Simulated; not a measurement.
Start from a 16-atom supercell of P in the black-P type structure (space group Cmce, No. 64; a = 3.350 Å, b = 9.898 Å, c = 3.827 Å; layered, stacked along the Cartesian y axis) at its relaxed geometry.

All numbers come from Kohn–Sham DFT with the PBEsol-D3(BJ) functional, run with PAW and 420 eV plane waves, without spin-orbit coupling.

One neutral defect a cell, atoms relaxed at fixed cell.

One change was made to it. Results:

The pressure goes from zero to 1.1 GPa; the largest displacement of a host atom from its site in the perfect cell is 0.10 Å.

Q: What was done to the base?
A. As on a P site
B. Si on a P site, symmetric start
C. Ga on a P site, symmetric start
D. H interstitial (started 1.79 Å from the nearest host atom), symmetric start
E. Ru on a P site, symmetric start

A: A, As on a P site. For comparison, the pressure in the other runs: H interstitial (started 1.79 Å from the nearest host atom), symmetric start gives 0.5 GPa; Si on a P site, symmetric start gives -0.2 GPa; Ga on a P site, symmetric start gives 0.4 GPa; Ru on a P site, symmetric start gives -2.5 GPa.

The cell is small, so the values are those of an ordered compound at a high defect concentration; dilute-limit values will differ. Defects with a symmetric start kept the site's symmetry and may sit on a saddle; the others started slightly shaken. The final runs are not spin-polarised.
